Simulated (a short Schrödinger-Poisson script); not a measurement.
Structure: symmetric double-gate stack, SiO2 on p-type Si(111), at 300 K.

```csv
layer,material,thickness (nm),Na (cm⁻³)
1,SiO2,2.8,-
2,Si,3,2e15
3,SiO2,2.8,-
```

Constants are typed, rounded textbook-type inputs, not results; the design itself was drawn at random and stands for no fabricated device. SiO2: permittivity 3.9, conduction-band edge (eV) 3.15, gap (eV) 9, electron mass (mₑ) 0.5. Si: permittivity 11.7, conduction-band edge (eV) 0, gap (eV) 1.124, Nv at 300 K (cm⁻³) 3.1e19.

Channel valleys (confinement mass, in-plane density-of-states mass, number): Δ6 0.258, 0.358, 6. At the gates, both at one voltage, the conduction-band edge of layer 1 lies 3.36 eV − eVg above the Fermi level of the channel. Gaps are held at their typed values at every temperature. Mesh 0.03 nm at interfaces.

From a short Schrödinger-Poisson script (our own, NumPy): 1D Poisson equation in equilibrium, electrons classical, Boltzmann, parabolic valleys, classical holes, full ionisation, no traps, pinning or gate leakage.

The same stack at other levels of the model or other numerical settings:

```csv
run,sheet density of all electrons at Vg = 1.7 V (cm⁻²),sheet density of all electrons at Vg = 0.5 V (cm⁻²),capacitance of both gates at Vg = 1.7 V (μF/cm²),gate voltage at 1e11 electrons/cm² (V),rough cost against the base
base,2.18e13,4.47e12,2.38,0.10,about 1
"electrons treated as classical, Fermi-Dirac",2.13e13,4.40e12,2.30,0.10,3
"electrons treated as quantum, Hartree",1.85e13,2.56e12,2.18,0.25,10
mesh six times as coarse,2.16e13,4.43e12,2.35,0.11,about 1
```

The classical rows ignore confinement, and Boltzmann statistics overrate the density once the band edge passes the Fermi level.
